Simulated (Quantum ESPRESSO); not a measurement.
**One base run on Ca3Sm (Fm-3m, 4 atoms in the cell) and variants with one or two settings moved**

```xyz
4
Lattice="0.0000 4.2553 4.2553 4.2553 0.0000 4.2553 4.2553 4.2553 0.0000" Properties=species:S:1:pos:R:3 pbc="T T T"
Ca     2.1277     2.1277     2.1277
Ca     6.3830     6.3830     6.3830
Ca     4.2553     4.2553     4.2553
Sm     0.0000     0.0000     0.0000
```
Moments meant for the start (each program seeds them in its own way; μB, in the order of the atoms Ca Ca Ca Sm): 0.0 0.0 0.0 5.0.

Base run A: PBEsol, SSSP 1.1.2 efficiency (PBE) pseudopotentials run with Quantum ESPRESSO, self-consistent single point.

Its settings: ecutwfc = 50 Ry; ecutrho = 400 Ry; occupations = smearing; smearing = gauss; degauss = 0.0099958 Ry; nspin = 2; input_dft = pbesol; potentials = {Ca: Ca_pbe_v1.uspp.F.UPF, Sm: Sm.GGA-PBE-paw-v1.0.UPF}; K_POINTS = automatic 5 5 5 0 0 0; conv_thr = 1e-10 Ry; mixing_beta = 0.3.

The starting cell comes from a database of computed structures (which also holds hypothetical and non-ambient phases and stackings), without a prior relaxation at this level. With one magnetic atom in the cell only a parallel order is possible. With U or open f shells several self-consistent states can exist. The f electrons are in the valence without U or exact exchange, which can misplace them near the Fermi level. Spin-orbit terms, which matter for f shells, are left out.

ΔF is the free energy per atom less that of run A. A dash stands where there is no value to compare (another energy zero or no entropy term, no result, no spin, no clean gap, or a mesh too coarse for one). 

Run A gave: pressure (GPa) 0.37; size of the net moment (μB/atom) 1.79.

Runs:
- B: degauss: 0.0099958 Ry → 0.02205 Ry
- C: ecutwfc: 50 Ry → 57 Ry; ecutrho: 400 Ry → 456 Ry
- D: nspin: 2 → default

### Question
What does run D change against A?

### Answer
The free energy goes up by 1.26 eV/atom, the pressure goes from 0.37 to -0.42 GPa and the net moment of 1.79 μB/atom is absent without spin.

Run B lost its moment and ended non-magnetic, and run C kept only a small net moment. Both ended in higher self-consistent states than run A, so their differences from A don't measure the effect of the smearing width or the cutoff.

```json
[
 {"run": "A", "ΔF (meV/atom)": "0.00", "pressure (GPa)": "0.37", "size of the net moment (μB/atom)": "1.79"},
 {"run": "B", "ΔF (meV/atom)": "1088.7", "pressure (GPa)": "-0.21", "size of the net moment (μB/atom)": "0.00"},
 {"run": "C", "ΔF (meV/atom)": "965.5", "pressure (GPa)": "-0.04", "size of the net moment (μB/atom)": "0.19"},
 {"run": "D", "ΔF (meV/atom)": "1255.4", "pressure (GPa)": "-0.42", "size of the net moment (μB/atom)": "–"}
]
```
